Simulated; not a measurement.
System: chalcopyrite LiInTe2. Method: LDA (PAW).

Run with plane-wave cutoff 520 eV, 8×8×8 k mesh, Fermi–Dirac smearing 0.01 eV, scalar-relativistic PAW data made under PBE.

Results at a series of volumes:

| V (Å³/atom) | E − E_lowest (meV/atom) | P (GPa) |
|---|---|---|
| 29.819 | 4.80 | 1.287 |
| 30.440 | 1.16 | 0.607 |
| 31.061 | 0.00 | -0.001 |
| 31.683 | 1.07 | -0.546 |
| 32.304 | 4.11 | -1.023 |

Q: Estimate the bulk modulus from the pressures at 30.440 and 31.683 Å³/atom, and compare it with a fit to all energies.

A: B = −V dP/dV. Between V = 30.440 and 31.683 Å³/atom, dP/dV = (-0.546 − (0.607))/(31.683 − 30.440) = -0.928 GPa per Å³/atom; at the midpoint 31.062 Å³/atom this gives B ≈ 28.8 GPa. The third-order Birch–Murnaghan fit gives V0 = 31.062 Å³/atom, B0 = 28.6 GPa, B′ = 4.8, which lies within 1 % of that estimate.

Shape and atoms are relaxed at each volume.

Measured, for comparison: equilibrium volume per atom 31.88 Å³/atom (temperature not stated, not corrected to a static lattice, from a published cell, temperature and pressure not stated; as tabulated in Ma and Brik (2014), arXiv:1410.7489). Computed less measured: equilibrium volume per atom -2.6 %.

Spin–orbit coupling is not included.

Computed values are for the static lattice.

The result took about 30 core-minutes (a rough figure).
